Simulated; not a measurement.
A computed series for KF: pressure series

The parent structure is KF in the rock salt structure (space group Fm-3m, No. 225; a = 5.307 Å).

Cell and atoms are relaxed at each pressure.

Computed with DFT with PBEsol, PAW potentials and a 420 eV plane-wave cutoff, scalar-relativistic without spin-orbit coupling.

```
change             electron mass  band gap  volume per atom  width of the top valence band
----------------  --------------  --------  ---------------  -----------------------------
base              0.54 mₑ (at Γ)   6.15 eV         18.68 Å³                        0.37 eV
pressure −2 GPa   0.55 mₑ (at Γ)   5.80 eV         20.06 Å³                        0.32 eV
pressure −1 GPa   0.54 mₑ (at Γ)   5.99 eV         19.30 Å³                        0.35 eV
pressure 0.3 GPa  0.54 mₑ (at Γ)   6.20 eV         18.51 Å³                        0.38 eV
pressure 0.7 GPa  0.53 mₑ (at Γ)   6.26 eV         18.31 Å³                        0.39 eV
pressure 1.5 GPa  0.53 mₑ (at Γ)       [?]              [?]                            [?]
pressure 3 GPa    0.53 mₑ (at Γ)   6.55 eV         17.33 Å³                        0.45 eV
pressure 5 GPa    0.52 mₑ (at Γ)   6.77 eV         16.67 Å³                        0.49 eV
pressure 7.5 GPa  0.52 mₑ (at Γ)   7.01 eV         16.01 Å³                        0.55 eV
pressure 10 GPa   0.51 mₑ (at Γ)   7.21 eV         15.47 Å³                        0.61 eV
```

**Question.** Some entries are withheld; estimate them.

**Answer.** 
- pressure 1.5 GPa, band gap: 6.37 eV
- pressure 1.5 GPa, volume per atom: 17.93 Å³
- pressure 1.5 GPa, width of the top valence band: 0.41 eV

Load acts through the strain it causes; cell and atoms are relaxed under it. Masses are band curvatures over ±0.01 Å⁻¹ around the edge. No phonon test of stability was made. Competing high-pressure phases were not computed.
